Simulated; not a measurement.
System: C vacancy in hexagonal WC (neutral cell). The step: a nearby C atom hops onto the vacant site; the atom moves 2.88 Å along (0.00, -0.99, 0.00) of the unit cell; the moving atom starts with neighbours 2 C at 2.84; 4 W at 2.21, 2 W at 2.22 Å and ends with 2 C at 2.84; 4 W at 2.21, 2 W at 2.22 Å. DFT values are from the program (plane-wave PAW, 420 eV unless said) in a cell of 54 host sites, spin-restricted, static, with no finite-size correction. Forms of the defect that were not tried may lie lower. For the PBE band: the saddle point's order was not checked, and it lies on a symmetry element of the cell, where a band can be held.

| Level | Forward barrier (eV) | Cost of the band or of the saddle's single point |
|---|---|---|
| CHGNet universal potential (has no charge state), its own band | 1.01 | - |
| PBE, a 3×3×3 k-point mesh shifted by half a step along c, band relaxed | 3.30 | roughly 100 core-minutes |
| PBE, a 4×4×4 k-point mesh shifted by half a step along c, same geometries | 3.29 | very roughly 11 core-minutes |
| r2SCAN at 500 eV, a 3×3×3 k-point mesh shifted by half a step along c, same geometries | 3.66 | about 6 core-minutes (a rough figure) |

The program is a code for electronic structure.
